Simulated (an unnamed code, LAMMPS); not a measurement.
# Si well of 16 atomic layers along [001] in random Si0.7Ge0.3, interfaces sharp

Cell 16.67 × 16.67 × 55.04 Å, Si579Ge141, 720 atoms. Prepared with Tersoff's 1989 multicomponent potential (SiCGe.tersoff) (LAMMPS): minimisation of the atomic positions alone. The cell is the same at both levels and isn't relaxed; the classical potential finds it stretched (pressure -3.1 GPa), so the comparison says nothing of the lattice constants. 

That structure was relaxed on with PBE, support functions at accuracy medium on the grid of 370 eV in the unnamed code. Basis: localised support functions (accuracy medium) on a full density matrix. k-points: zone centre alone; occupations: Fermi-Dirac, 0.010 eV; spin polarisation not allowed. Spin-orbit coupling is left out.

Question: What does DFT change in the classical structure?

Answer: The energy falls by 0.3 meV an atom over 3 steps; atoms move by 0.011 Å root mean square, 0.03 Å at most.
```tsv
quantity	classical minimum	after DFT steps
4-fold atoms (%)	100.0	100.0
spread of bond angles (°)	0.9	1.1
```
